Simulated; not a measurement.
BP (F-43m) under uniaxial stress along [001] (compression positive): hole conductivity mass by r2SCAN with spin-orbit coupling, rigid bands (plane waves, PAW). The load is along a cubic axis of the conventional cell. The unloaded primitive cell:

```cif
data_BP
_chemical_formula_sum 'B1 P1'
_space_group_name_H-M_alt 'P 1'
_space_group_IT_number 1
_cell_length_a 3.19623
_cell_length_b 3.19623
_cell_length_c 3.19623
_cell_angle_alpha 60.000
_cell_angle_beta 60.000
_cell_angle_gamma 60.000
loop_
_space_group_symop_operation_xyz
  'x, y, z'
loop_
_atom_site_label
_atom_site_type_symbol
_atom_site_fract_x
_atom_site_fract_y
_atom_site_fract_z
_atom_site_occupancy
B1 B 0.00000 0.00000 0.00000 1
P1 P 0.25000 0.25000 0.25000 1
```

```
uniaxial stress along [001] (compression positive) (GPa)  volume per atom (Å³)  hole conductivity mass (mₑ)
--------------------------------------------------------  --------------------  ---------------------------
-28                                                                      12.28                        0.286
-20                                                                      12.04                        0.297
-12                                                                      11.83                        0.312
-4                                                                       11.64                        0.356
0                                                                        11.54                            ?
```

**Question.** Fit a straight line to ln(hole conductivity mass) against the load over the rows given, and predict the row at 0 GPa.

**Answer.** The means are x̄ = -16.000 GPa and ȳ = -1.1658; Σ(x − x̄)(y − ȳ) = 2.824 and Σ(x − x̄)² = 320.0, so the slope is 0.883 % per GPa, and the rows given lie within 3.4 % of the line. At 0 GPa the line gives 0.359 mₑ; the calculation gives 0.399 mₑ, 10 % from it, so the trend bends or changes character over this range.

Masses are for dilute carriers at 300 K, harmonic means over directions unless an axis is named. Stresses and pressures are the targets of the relaxation. The structure type is held at every load. Geometry: cell and atoms relaxed with PBEsol.
